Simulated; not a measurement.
Results of r²SCAN+rVV10 (plane waves, PAW) for LaF₂ (model structure, started from the MoS2 type, P6₃/mmc, No. 194, 6 atoms in the cell).

From the output:

```
Relaxation: its limit of steps is 80 (relax.max_steps)
Crystal: 6 atoms, lattice volume = 90.505 Å³
Basis set: ecut = 560 eV, 2721 PW (Γ), exchange–correlation on 90×90×162 points (27 copies of the dense FFT grid, shifted against one another)
Bands: 31, of which v1, the nominal top of the filled ones, is band 25 counted from 1 (24 counted from 0)
Symmetry: 24 space group operations
Space group: P63/mmc (ITA 194), of the structure as read, at distance tolerance 4.5e-5 Å
k-points: 244 of 3456
Functional: x = r2scan, c = r2scan + rvv10(b = 11.95, C = 0.0093); τ floored in thin density (d = 2e-4 eV/Å³)
SCF iter   1: F=—  HF=-15772.223428 eV  |F-HF|=—  |Δ(HF+E_count)|=         —  Δρ=2.05e-2  dr2=4.47e-1  dr2_τ=1.61e-1
SCF iter   2: F=—  HF=-15772.286671 eV  |F-HF|=—  |Δ(HF+E_count)|=   6.32e-2  Δρ=9.35e-3  dr2=9.43e-2  dr2_τ=5.87e-3
  ...
SCF 1 converged in 9 iterations: F = -15772.258895 eV  dr2 = 1.58e-8
Crystal: 6 atoms, lattice volume = 90.505 Å³
Initial density: handed on by an earlier stage of this run
SCF 2 converged in 6 iterations: F = -15772.262045 eV  dr2 = 1.09e-7
Crystal: 6 atoms, lattice volume = 90.505 Å³
Basis set: ecut = 560 eV, 2733 PW (Γ), exchange–correlation on 90×90×162 points (27 copies of the dense FFT grid, shifted against one another)
SCF 3 converged in 6 iterations: F = -15772.263234 eV  dr2 = 2.62e-7
Crystal: 6 atoms, lattice volume = 90.505 Å³
Basis set: ecut = 560 eV, 2733 PW (Γ), exchange–correlation on 90×90×180 points (27 copies of the dense FFT grid, shifted against one another)
SCF iter   6: F=—  HF=-15772.263172 eV  |F-HF|=—  |Δ(HF+E_count)|=  1.04e-10  Δρ=2.31e-7  dr2=6.53e-11  dr2_τ=2.54e-12
SCF iter   7: F=-15772.263172 eV  HF=-15772.263172 eV  |F-HF|=7.28e-12  |Δ(HF+E_count)|=  1.64e-11  Δρ=4.84e-8  dr2=3.79e-12  dr2_τ=7.72e-14
SCF 4 converged in 7 iterations: F = -15772.263172 eV  dr2 = 3.79e-12
SCF converged after 7 iterations
Free energy (F): -15772.263172 eV
Internal energy: -15772.242666 eV  (E = F + TS)
E sigma→0 (E₀):  -15772.252919 eV
Fermi energy:    13.096001 eV
--- Forces (eV/Å), atoms counted from 1 ---
  atom   1  La    -0.00000000    -0.00000000     0.00000000
  atom   2  La     0.00000000     0.00000000    -0.00000000
  atom   3  F     -0.00000000    -0.00000000     0.00062433
  atom   4  F      0.00000000    -0.00000000    -0.00062433
  atom   5  F     -0.00000000    -0.00000000     0.00062433
  atom   6  F      0.00000000     0.00000000    -0.00062433
--- Stress (GPa, compression-positive) ---
       -1.174138       0.000000      -0.000000
        0.000000      -1.174138      -0.000000
       -0.000000      -0.000000      -1.198804
  P = ⅓ Tr σ = -1.1824 GPa (-11.824 kbar)
```

**Question.** Write an input file that could have produced this run (the log leaves some choices open).

**Answer.** Several could match; the one computed here: 
Input:
```yaml
crystal:
  lattice:
    - [3.8785009568, 0.0, 0.0]
    - [-1.9392504784, 3.3588803572, 0.0]
    - [0.0, 0.0, 6.9472490318]
  atoms:
    - { symbol: La, position: [0.0, 0.0, 0.25] }
    - { symbol: La, position: [0.0, 0.0, 0.75] }
    - { symbol: F, position: [0.3333333333, 0.6666666667, 0.4273055146] }
    - { symbol: F, position: [0.6666666667, 0.3333333333, 0.5726944854] }
    - { symbol: F, position: [0.6666666667, 0.3333333333, 0.9273055146] }
    - { symbol: F, position: [0.3333333333, 0.6666666667, 0.0726944854] }
basis:
  ecutwfc: 560
  ecutrho_ratio: 4
  xc_grid: 3
kpoints:
  mp_grid: { grid: [24, 24, 6] }
hamiltonian:
  xc: r2scan
  dispersion: rvv10
  pseudopotentials: { kind: paw }
scf:
  occupations: { method: fermi_dirac, width: 0.05 }
output:
  forces: true
  stress: true
  eigenvalues: true
relax:
  f_tol: 0.004
  escape_saddle: false
  max_steps: 80
  cell: { stress_tol: 0.02, fix: [volume] }
```

The cell is one volume of an energy–volume scan, off the minimum.

The PAW data were made under PBE.

Note: the relaxation could raise the start's symmetry but not lower it, so the cell can be a saddle point.

A model structure was made by putting elements into a prototype or built by hand; it is no filed structure, need not be a known phase, and can be a saddle point held by its symmetry.
